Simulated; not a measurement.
**corundum: the defect Sn on the Al site (Sn_Al)**

Computed with PBE, PAW (plane waves to 420 eV). A 2×2×1 supercell of 120 sites was used; the energies come from a 2×2×2 Γ-centred sampling of its zone. Site at the start: the Al site. Charged cells carry a point-charge image correction with potential alignment at far atoms. Dielectric constants: PBE linear response of the host. Host gap at this level: 5.85 eV. A cell of this size leaves errors of a few tenths of an eV. PBE underestimates the host's gap, which shifts levels and can delocalise carriers. Spin–orbit coupling is left out. Each state is the lowest found from its start.

Formation energies E_f are given with the Fermi level at the valence-band maximum. Chemical conditions: O-rich (Δμ(Al) = -7.45 eV, Δμ(Sn) = -4.88 eV, bounded by SnO2 (Pnnm); only phases computed here count, gases as isolated molecules at 0 K). Reference phases: Al: fcc Al, Sn: beta tin.

```csv
charge,moment (μB),point group,largest move off a lattice site (Å),image correction with alignment (eV),"E_f, O-rich (eV)"
+1,not spin-polarised,C3,0.15,0.38,0.16
0,1.0,C3,0.31,0.00,4.59
−1,not spin-polarised,C3,0.43,-0.01,8.94
```

Point groups are those of the whole cell at tolerances of 0.03 and 0.1 Å ("near" where only the looser one holds); none is given for unsettled states.

Transition levels above the valence-band maximum: ε(+1/0) = 4.43 eV; ε(0/−1) = 4.35 eV. On the lower envelope of the bound states, inside the gap: (+1/−1) at 4.39 eV; the neutral state is nowhere the lowest here, but the other two levels lie closer together than this cell's error, so whether it is ever stable isn't settled.

Flagged in the runs: a host whose relaxation on this sampling wasn't shown to rest, a strain field that reaches the edge of the cell.

All states together cost around 110 core-minutes (rough).
